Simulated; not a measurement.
Unnamed-code run on SnO2 (Cmm2, 6 atoms in the cell): self-consistent single point.

Level of theory: PBE, harder PAW files (source: dft) (plane waves; the unnamed code).

```
CELL_PARAMETERS angstrom
      4.72578     0.00000     0.00000
      0.00000     4.72578     0.00000
      0.00000     0.00000     3.18043
ATOMIC_POSITIONS crystal
  Sn 0.00000 0.00000 0.01572
  Sn 0.50000 0.50000 0.50000
  O  0.30700 0.30700 0.00000
  O  0.80700 0.19300 0.50000
  O  0.19300 0.80700 0.50000
  O  0.69300 0.69300 0.00000
```

Reference input (self-consistent single point, DFT, PBE, plane waves, default PAW files): basis.ecutwfc = 420 eV; kpoints.mp_grid.grid = 5 5 8; hamiltonian.xc = pbe; hamiltonian.pseudopotentials = {kind: paw} (the program's default PAW files); scf.occupations.method = fermi_dirac; scf.occupations.width = 0.01 eV. This run's input differs from it in these lines:

Unnamed-code input:
```diff
@@ -14,3 +14,3 @@
 basis:
-  ecutwfc: 420.0
+  ecutwfc: 930.0
 kpoints:
@@ -19,3 +19,3 @@
   xc: pbe
-  pseudopotentials: { kind: paw }
+  pseudopotentials: { kind: paw, source: dft }
 scf:
```

Log, with long lists cut:

```
SCF iter   1: F=—  HF=-21720.908115 eV  |F-HF|=—  |Δ(HF+E_count)|=         —  Δρ=8.60e-2  dr2=3.51e0  ethr=3.10e-3  ⟨swp⟩=6.1  Hψ=7197  notcnv=0
all-band conjugate gradients solve this SCF's bands
preconditioner: auto → Resta (q_TF=auto, 2.709 Å⁻¹)
SCF iter   2: F=—  HF=-21719.971133 eV  |F-HF|=—  |Δ(HF+E_count)|=   9.37e-1  Δρ=3.90e-2  dr2=5.71e-1  ethr=3.10e-3  ⟨swp⟩=2.1  Hψ=3579  notcnv=0  defer=118
   [... lines left out ...]
SCF iter   6: F=—  HF=-21719.922655 eV  |F-HF|=—  |Δ(HF+E_count)|=   6.98e-4  Δρ=3.17e-4  dr2=5.32e-5  ethr=7.20e-7  ⟨swp⟩=2.0  Hψ=2722  notcnv=0  defer=118
SCF iter   7: F=—  HF=-21719.922933 eV  |F-HF|=—  |Δ(HF+E_count)|=   2.78e-4  Δρ=1.80e-4  dr2=1.76e-5  ethr=7.83e-8  ⟨swp⟩=2.0  Hψ=2564  notcnv=0  defer=118
SCF iter   8: F=—  HF=-21719.922933 eV  |F-HF|=—  |Δ(HF+E_count)|=   3.99e-7  Δρ=4.25e-5  dr2=1.09e-6  ethr=2.60e-8  ⟨swp⟩=2.0  Hψ=2200  notcnv=0  defer=118
SCF iter   9: F=-21719.922934 eV  HF=-21719.922934 eV  |F-HF|=1.38e-9  |Δ(HF+E_count)|=   4.46e-7  Δρ=8.09e-6  dr2=4.05e-8  ethr=1.47e-10  ⟨swp⟩=10.1  Hψ=8880  notcnv=0
SCF 1 converged in 9 iterations: F = -21719.922934 eV  dr2 = 4.05e-8
Free energy (F): -21719.922934 eV
Internal energy: -21719.922934 eV  (E = F + TS)
E sigma→0 (E₀):  -21719.922934 eV
Fermi energy:    11.932768 eV
--- Forces (eV/Å), atoms counted from 1 ---
  atom   1  Sn     0.00000000     0.00000000    -1.12369136
  atom   2  Sn    -0.00000000    -0.00000000     0.01120210
  atom   3  O     -0.20424271    -0.20424271     0.01138535
  atom   4  O     -0.24533478     0.24533478     0.54484466
  atom   5  O      0.24533478    -0.24533478     0.54484466
  atom   6  O      0.20424271     0.20424271     0.01138535
--- Stress (GPa, compression-positive) ---
       11.740772      -0.212502      -0.000000
       -0.212502      11.740772      -0.000000
       -0.000000      -0.000000      15.121160
  P = ⅓ Tr σ = 12.8676 GPa (128.676 kbar)
  The stress holds the Pulay correction. Without it, at fixed plane waves, as pw.x and ABINIT print it: P = 12.8602 GPa
```

The run converged in 9 iterations. Against the reference run the pressure hardly changes (12.93 to 12.87 GPa), the largest force moves little (1.126 to 1.124 eV/Å) and the gap on the mesh moves little (1.361 to 1.366 eV).

The starting cell has typed, rounded lattice constants, without a prior relaxation at this level. Its lattice was rescaled by up to half a per cent. One atom was moved a little off its site on purpose. Forces in this geometry exceed 1 eV/Å. The unnamed code's pressure includes its estimate of the finite-basis (Pulay) stress.

Cost on one core of a shared machine: roughly 30 s.
